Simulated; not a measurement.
PbTiO3 (tetragonal perovskite), cell Ti18Pb18O54, started from the crystal, above the temperature where the real material changes phase or loses its order [in the run: it stayed crystalline; mean temperature 1198 K (target 1170 K); density 7.01 g/cm³, volume +14 % from the start crystal's; under uneven stress (diagonal components 1.5 GPa apart); cell edges +1, +1, +12 % from the start crystal's; besides heat or pressure, so large a change may be the level's miss, or another phase or state], 1170 K. 24 frames were taken from MD with PBE and computed both with PBE and with the machine-learned potential CHGNet 0.3.0 run with ASE.

```json
{
 "plane_wave_cutoff": "420 eV",
 "k-points": "Γ only",
 "Fermi-Dirac width": "0.101 eV",
 "spin": "not polarised; no spin-orbit coupling"
}
```

Preparation at the same level, by Langevin dynamics: warm 0.06 ps from 2340 K down to 1170 K; settle 0.69 ps at 1170 K, volume free; hold 0.12 ps at 1170 K. A crystal that survives a few picoseconds in a small periodic cell needn't be the stable phase at this temperature. On the run's last frame a denser k-mesh moved the forces by 0.039 eV/Å rms, the static pressure by -0.08 GPa and the free energy by -4 meV/atom, which is about how far such values are converged. Warnings of the run: stress scf threshold loose, symmetry auto disabled.

Question: Estimate the errors of the potential against DFT for these frames.

Answer: 
| Item | Result |
|---|---|
| rms force component in DFT | 1.08 eV/Å |
| rms force difference, CHGNet less DFT | 0.197 eV/Å |
| relative force difference | 18 % |
| slope of CHGNet against DFT forces | 0.94 |
| rms difference of relative energies | 2.4 meV/atom |
| spread of DFT energies over the frames | 9.4 meV/atom |
| static pressure, CHGNet less DFT | -0.30 GPa |
| force difference by element | O 0.160, Pb 0.222, Ti 0.262 eV/Å |
Forces are off by 18 % of their rms size. The potential was trained on another code's PBE and PBE+U relaxation paths of database crystals (MPtrj), so part of the difference is that of settings: a denser k-mesh moves the DFT forces of one frame by 0.039 eV/Å rms and its pressure by -0.08 GPa.
